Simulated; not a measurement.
The parent structure is Sn (space group I4_1/amd, No. 141; a = 5.833 Å, c = 3.158 Å).

It is then changed as follows: Fe takes the place of Sn on all its sites; the structure is relaxed again.

Levels (PAW): PBEsol (420 eV, scalar-relativistic without spin-orbit coupling); r2SCAN (500 eV, no spin-orbit coupling).

The geometry is relaxed with PBEsol.

- PBEsol magnetic state: ferromagnetic
- PBEsol pressure: 0.0 GPa
- PBEsol largest site moment: 2.15 μB

**Question.** Predict the magnetic state, pressure and largest site moment from r2SCAN.

**Answer.** The magnetic state is still ferromagnetic; the pressure goes from zero to 16.4 GPa; the largest site moment grows by 0.58 μB, from 2.15 μB to 2.73 μB.

Other magnetic orders, which the real material may have, were not ruled out. Single points use the geometry relaxed with PBEsol. Their cutoffs differ, which shifts pressures a little. Stability against distortions was not tested. As relaxed here, Fe is a hypothetical phase, not in the database extracts checked.
